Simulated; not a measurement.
## Na2S: pressure series

Base system: Na2S in the anti-fluorite structure (space group Fm-3m, No. 225; a = 6.501 Å).

Cell and atoms are relaxed at each pressure.

All numbers come from DFT with PBEsol, PAW potentials and a 420 eV plane-wave cutoff, no spin-orbit coupling.

| pressure (GPa) | volume per atom (Å³/atom) |
|---|---|
| -2 | 24.828 |
| -1 | 23.743 |
| 0 | 22.900 |
| 0.3 | 22.676 |
| 0.7 | 22.390 |
| 1.5 | ? |
| 3 | 21.038 |
| 5 | 20.140 |
| 10 | 18.496 |

### Question
Fit the third-order Birch–Murnaghan form P(V) = (3B₀/2)[(V₀/V)^(7/3) − (V₀/V)^(5/3)]·[1 + (3/4)(B₀′ − 4)((V₀/V)^(2/3) − 1)] (squares taken in P) to the rows shown and predict the withheld row.

### Answer
Least squares on the printed values gives V₀ = 22.899 Å³/atom, B₀ = 29.5 GPa, B₀′ = 4.3; this predicts 21.869 Å³/atom, and the run gives 21.869 Å³/atom, in agreement.

Load acts through the strain it causes; cell and atoms are relaxed under it. No phonon test of stability was made. No other phases were tried under pressure.
